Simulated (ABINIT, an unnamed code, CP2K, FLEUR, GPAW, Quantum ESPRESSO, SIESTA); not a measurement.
# Os (P1, 4 atoms in the cell) computed with different codes at matched settings

Self-consistent single point.

```xyz
4
Lattice="2.7230 0.0000 0.0000 -1.3615 2.3582 0.0000 0.0000 0.0000 8.7613" Properties=species:S:1:pos:R:3 pbc="T T T"
Os     0.0510    -0.0034    -0.0027
Os    -0.0345     0.0135     4.4332
Os    -0.0150     1.5516     2.1729
Os     1.3600     0.7965     6.5386
```

All programs got the same cell, k-point mesh and kind of occupations (in the unnamed code's words: kpoints.mp_grid.grid = 7 7 2; scf.occupations.method = gaussian; scf.occupations.width = 0.1 eV); potentials, basis and cutoffs are each program's usual ones.

| code | model | pressure (GPa) | largest force (eV/Å) | k-points | cutoff |
|---|---|---|---|---|---|
| FLEUR | PBE, all-electron FLAPW (FLEUR), scalar-relativistic valence | – | 1.245 | 50 | Kmax 4.5 1/bohr |
| GPAW | PBE, GPAW PAW datasets PBE (gpaw-data 1.0.1) | 6.15 | 1.194 | 50 | 600 eV |
| ABINIT | PBE, PAW (JTH v2.0 PBE PAW) | 8.62 | 1.224 | 50 | 20 Ha |
| Quantum ESPRESSO | PBE, GBRV 1.5 ultrasoft (PBE) pseudopotentials | 8.16 | 1.219 | 50 | 40 Ry |
| CP2K | PBE, GPW, DZVP-MOLOPT-SR-GTH basis, GTH-PBE potentials (GTH_POTENTIALS) | 4.25 | 1.201 | 50 | grid 500 Ry |
| SIESTA | GGA PBE, numerical atomic orbitals TZP, PseudoDojo PBE standard norm-conserving potentials (rewritten from UPF to PSML) | 5.35 | 1.476 | 53 | grid 400 Ry |
| unnamed code | PBE, PAW files | 8.37 | 1.219 | 50 | default |

Size of the force on each atom (eV/Å): Sizes of forces hide their directions.

| code | Os1 | Os2 | Os3 | Os4 |
|---|---|---|---|---|
| FLEUR | 0.404 | 1.245 | 0.425 | 0.942 |
| GPAW | 0.397 | 1.194 | 0.404 | 0.902 |
| ABINIT | 0.399 | 1.224 | 0.416 | 0.924 |
| Quantum ESPRESSO | 0.400 | 1.219 | 0.414 | 0.923 |
| CP2K | 0.401 | 1.201 | 0.404 | 0.911 |
| SIESTA | 0.440 | 1.476 | 0.523 | 1.134 |
| unnamed code | 0.401 | 1.219 | 0.415 | 0.921 |

A dash marks a value that a program does not give, or that is left out as unsure.

The spread over the programs that give each value: pressure within 4.37 GPa; largest force within 0.282 eV/Å.

The starting cell was generated: these elements placed on a structure prototype, without a prior relaxation; it need not be a known phase or ordering of this composition. Its atoms were displaced at random from the sites of space group no. 194. On the unnamed code's run: Spin-orbit coupling is off. Spin polarisation is off. In the base run, with a pressure of about 8 GPa the cell is away from its equilibrium volume at this level. In the base run, forces exceed 1 eV/Å. Without a gap this mesh is coarse (it stands for a supercell whose shortest vector is 18 Å).

Problem. Why do the programs differ, and what cannot be compared?

Solution. Differences of this kind can come from the potentials, where these differ, and from what each basis and cutoff leave unconverged. The valence holds different numbers of electrons (FLEUR 56, GPAW 56, ABINIT 32, Quantum ESPRESSO 64, CP2K 64, SIESTA 64, the unnamed code 64). The zero of total energies and Fermi levels follows the potentials and each program's conventions, so they are not compared here. CP2K and SIESTA use small atom-centred bases, whose incompleteness enters pressures, forces and empty levels differently from a plane-wave cutoff. FLEUR treats all electrons, but the usual bases taken here (sphere radii, linearisation, local orbitals, empty states) were not tested for convergence, so the values are no reference for the others. The unnamed code's pressure is given at a fixed set of plane waves, as the other plane-wave codes print theirs; with its correction for the finite basis it is 8.50 GPa. The programs reduce the same mesh by symmetry to different extents, which changes the work and not the result. In the pressure, GPAW (by 2.11), CP2K (by 4.01) and SIESTA (by 2.92) lie more than 1 GPa from the median of the plane-wave programs. In the force vectors, SIESTA (by 0.260) lies more than 0.08 eV/Å from the median of the plane-wave programs.

The shared mesh is coarse (it stands for a supercell whose shortest vector is 18 Å), so the values are not converged in it.

Left out of this page: Elk (not drawn, or without a comparable value).

Keys are those of the unnamed code.
